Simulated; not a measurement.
Start of a relaxation of (SrO)3/(LiCl)5 rock salt (110) superlattice on LiCl:

```yaml
crystal:
  lattice:
    - [3.64160, 0.00000, 0.00000]
    - [0.00000, 5.15000, 0.00000]
    - [0.00000, 0.00000, 14.65656]
  atoms:
    - { symbol: Sr, position: [0.00000, 0.00000, 0.00000] }
    - { symbol: O, position: [0.00000, 0.50000, 0.00000] }
    - { symbol: Sr, position: [0.50000, 0.50000, 0.12628] }
    - { symbol: O, position: [0.50000, 0.00000, 0.12628] }
    - { symbol: Sr, position: [0.00000, 0.00000, 0.25256] }
    - { symbol: O, position: [0.00000, 0.50000, 0.25256] }
    - { symbol: Li, position: [0.50000, 0.50000, 0.37782] }
    - { symbol: Cl, position: [0.50000, 0.00000, 0.37782] }
    - { symbol: Li, position: [0.00000, 0.00000, 0.50205] }
    - { symbol: Cl, position: [0.00000, 0.50000, 0.50205] }
    - { symbol: Li, position: [0.50000, 0.50000, 0.62628] }
    - { symbol: Cl, position: [0.50000, 0.00000, 0.62628] }
    - { symbol: Li, position: [0.00000, 0.00000, 0.75051] }
    - { symbol: Cl, position: [0.00000, 0.50000, 0.75051] }
    - { symbol: Li, position: [0.50000, 0.50000, 0.87474] }
    - { symbol: Cl, position: [0.50000, 0.00000, 0.87474] }
```

These are PBE (plane waves to 420 eV, PAW) values and carry that method's errors. Scalar-relativistic, without spin–orbit coupling. Its k-point mesh 7×5×2, Fermi–Dirac width 0.01 eV.

Held fixed: cell quantities a, b, angles; free forces relaxed under 0.02 eV/Å.

**Question.** What does it relax into, and how much energy is released?

**Answer.** The energy falls by 1.358 eV, and the end has space group Pmmm, which the start had and the run cannot lower.

```yaml
crystal:
  lattice:
    - [3.64160, 0.00000, 0.00000]
    - [0.00000, 5.15000, 0.00000]
    - [0.00000, 0.00000, 15.05486]
  atoms:
    - { symbol: Sr, position: [0.00000, 0.00000, 0.00796] }
    - { symbol: O, position: [0.00000, 0.50000, 0.00536] }
    - { symbol: Sr, position: [0.50000, 0.50000, 0.12628] }
    - { symbol: O, position: [0.50000, 0.00000, 0.12628] }
    - { symbol: Sr, position: [0.00000, 0.00000, 0.24461] }
    - { symbol: O, position: [0.00000, 0.50000, 0.24721] }
    - { symbol: Li, position: [0.50000, 0.50000, 0.34635] }
    - { symbol: Cl, position: [0.50000, 0.00000, 0.39056] }
    - { symbol: Li, position: [0.00000, 0.00000, 0.51380] }
    - { symbol: Cl, position: [0.00000, 0.50000, 0.50313] }
    - { symbol: Li, position: [0.50000, 0.50000, 0.62628] }
    - { symbol: Cl, position: [0.50000, 0.00000, 0.62628] }
    - { symbol: Li, position: [0.00000, 0.00000, 0.73876] }
    - { symbol: Cl, position: [0.00000, 0.50000, 0.74943] }
    - { symbol: Li, position: [0.50000, 0.50000, 0.90621] }
    - { symbol: Cl, position: [0.50000, 0.00000, 0.86201] }
```
